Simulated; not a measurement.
Amorphous Si₂₄O₅₀Sn, 75 atoms at 2.34 g/cm³, one PBE-relaxed geometry, zone centre. Methods: PBE, scalar-relativistic without spin-orbit coupling; r2SCAN, scalar-relativistic without spin-orbit coupling; HSE06, scalar-relativistic without spin-orbit coupling. Plane waves to 420 eV (r2SCAN 500 eV); exact exchange is cut at the cell's faces. At PBE the levels at both edges of the gap sit on few atoms, about six of the 75 each, so the spacings here are between such levels and not between spread-out band states. All rungs ran without spin polarisation.

Preparation: random packing, a CHGNet melt and quench, and a DFT relaxation. O atoms were pushed apart under 1.9 Å during the dynamics, to hinder bonds among them. The hot cell started wider than the set density and was brought back towards it in steps. It is the lowest in DFT energy of 2 quenches. It is a model cell: composition and starting density were chosen by hand, and all elements were melted together. No dispersion term was used. Its density started from a set value of 2.34 and ended at 2.34 g/cm³. The quench (nominally 400 K/ps over its main leg) was far faster than any real one, so the model tends to hold more defects than a real film. One small periodic cell is one sample of the glass; other quenches scatter about these values. The volume was held where the preparation left it and the shape relaxed, at a PBE pressure of 0.3 GPa.

The relaxation ran on the zone centre alone. At PBE the level gap is 3.69 eV on a 2×2×2 Γ-centred mesh, and the spacing at the zone centre alone 3.69 eV.

Task: What zone-centre spacing does r2SCAN give, roughly?

Result: 4.32 eV (+0.63 eV against PBE).

Task: What zone-centre spacing does HSE06 give, roughly?

Result: 5.58 eV (+1.89 eV against PBE).

The highest filled and the lowest empty state spread over these numbers of atoms (participation numbers): PBE: 5.8 and 6.1; r2SCAN: 5.7 and 5.9; HSE06: 5.8 and 6.2.
